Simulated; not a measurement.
Electronic density of states of amorphous In$_{9}$Ga$_{9}$Zn$_{9}$O$_{41}$Ta$_{2}$, density 6.11 g/cm³, on a 2×2×2 Γ-centred mesh with a Gaussian width of 0.1 eV; energies count from the Fermi level, whose place inside the gap is arbitrary. Cell and mesh are small, so fine structure isn't converged. The small separate peak near 0.5 eV is the bottom of the dispersive conduction band, sampled at Γ alone; the empty stretch above it comes from the coarse mesh and is no second gap. Calculation: PBE, scalar-relativistic without spin-orbit coupling (plane waves to 420 eV, PAW). Sampling: a 2×2×2 Γ-centred mesh; Fermi-Dirac width 0.02 eV; no spin polarisation. At PBE the levels at the filled edge of the gap are localised (band-tail or defect states).

The cell was made by melting and quenching with the CHGNet potential and then relaxed with DFT. O atoms were pushed apart under 1.9 Å during the dynamics, to hinder bonds among them. The hot cell started wider than the set density and was brought back towards it in steps. It is the lowest in DFT energy of 2 quenches. It is a model cell: composition and starting density were chosen by hand, and all elements were melted together. No dispersion term was used. Its density is the set value of 6.115 g/cm³. The simulated quench (nominally 210 K/ps over its main leg) is rapid and tends to freeze in more defects than a deposited or slowly cooled glass has. One small periodic cell is one sample of the glass; other quenches scatter about these values. The volume was held where the preparation left it, at a PBE pressure of -0.6 GPa (tension). Stress components on the final sampling reach 1.5 GPa.

```
E - EF (eV)  states/(eV atom)
-----------  ----------------
-12.00                   0.00
-11.90                   0.00
-11.80                   0.00
-11.70                   0.00
-11.60                   0.00
-11.50                   0.00
-11.40                   0.00
-11.30                   0.00
-11.20                   0.00
-11.10                   0.00
-11.00                   0.00
-10.90                   0.00
-10.80                   0.00
-10.70                   0.00
-10.60                   0.00
-10.50                   0.00
-10.40                   0.00
-10.30                   0.00
-10.20                   0.00
-10.10                   0.00
-10.00                   0.00
-9.90                    0.00
-9.80                    0.00
-9.70                    0.00
-9.60                    0.00
-9.50                    0.00
-9.40                    0.00
-9.30                    0.00
-9.20                    0.00
-9.10                    0.00
-9.00                    0.00
-8.90                    0.00
-8.80                    0.00
-8.70                    0.00
-8.60                    0.00
-8.50                    0.00
-8.40                    0.00
-8.30                    0.00
-8.20                    0.00
-8.10                    0.00
-8.00                    0.00
-7.90                    0.00
-7.80                    0.00
-7.70                    0.00
-7.60                    0.00
-7.50                    0.00
-7.40                    0.00
-7.30                    0.04
-7.20                    0.15
-7.10                    0.21
-7.00                    0.18
-6.90                    0.21
-6.80                    0.26
-6.70                    0.28
-6.60                    0.32
-6.50                    0.42
-6.40                    0.45
-6.30                    0.46
-6.20                    0.48
-6.10                    0.53
-6.00                    0.69
-5.90                    0.80
-5.80                    0.90
-5.70                    1.02
-5.60                    1.06
-5.50                    1.11
-5.40                    1.17
-5.30                    1.16
-5.20                    1.09
-5.10                    1.05
-5.00                    1.04
-4.90                    0.96
-4.80                    0.86
-4.70                    0.80
-4.60                    0.77
-4.50                    0.73
-4.40                    0.70
-4.30                    0.76
-4.20                    0.77
-4.10                    0.67
-4.00                    0.65
-3.90                    0.70
-3.80                    0.72
-3.70                    0.69
-3.60                    0.63
-3.50                    0.61
-3.40                    0.64
-3.30                    0.64
-3.20                    0.66
-3.10                    0.68
-3.00                    0.65
-2.90                    0.67
-2.80                    0.73
-2.70                    0.73
-2.60                    0.78
-2.50                    0.83
-2.40                    0.76
-2.30                    0.72
-2.20                    0.84
-2.10                    0.88
-2.00                    0.84
-1.90                    0.82
-1.80                    0.84
-1.70                    0.90
-1.60                    0.96
-1.50                    0.93
-1.40                    0.90
-1.30                    0.91
-1.20                    0.92
-1.10                    0.87
-1.00                    0.71
-0.90                    0.56
-0.80                    0.47
-0.70                    0.41
-0.60                    0.41
-0.50                    0.21
-0.40                    0.03
-0.30                    0.00
-0.20                    0.00
-0.10                    0.00
0.00                     0.00
0.10                     0.00
0.20                     0.00
0.30                     0.00
0.40                     0.01
0.50                     0.02
0.60                     0.01
0.70                     0.00
0.80                     0.00
0.90                     0.00
1.00                     0.00
1.10                     0.00
1.20                     0.00
1.30                     0.00
1.40                     0.02
1.50                     0.05
1.60                     0.05
1.70                     0.05
1.80                     0.04
1.90                     0.03
2.00                     0.05
2.10                     0.07
2.20                     0.08
2.30                     0.07
2.40                     0.07
2.50                     0.07
2.60                     0.09
2.70                     0.07
2.80                     0.07
2.90                     0.12
3.00                     0.11
3.10                     0.10
3.20                     0.16
3.30                     0.21
3.40                     0.20
3.50                     0.20
3.60                     0.25
3.70                     0.30
3.80                     0.27
3.90                     0.22
4.00                     0.25
4.10                     0.29
4.20                     0.29
4.30                     0.24
4.40                     0.23
4.50                     0.29
4.60                     0.33
4.70                     0.33
4.80                     0.33
4.90                     0.31
5.00                     0.30
5.10                     0.28
5.20                     0.26
5.30                     0.31
5.40                     0.33
5.50                     0.31
5.60                     0.30
5.70                     0.31
5.80                     0.35
5.90                     0.32
6.00                     0.29
6.10                     0.30
6.20                     0.34
6.30                     0.29
6.40                     0.29
6.50                     0.32
6.60                     0.32
6.70                     0.32
6.80                     0.35
6.90                     0.36
7.00                     0.33
7.10                     0.34
```

The level gap on this mesh is 1.03 eV; the broadening fills part of it in the curve.
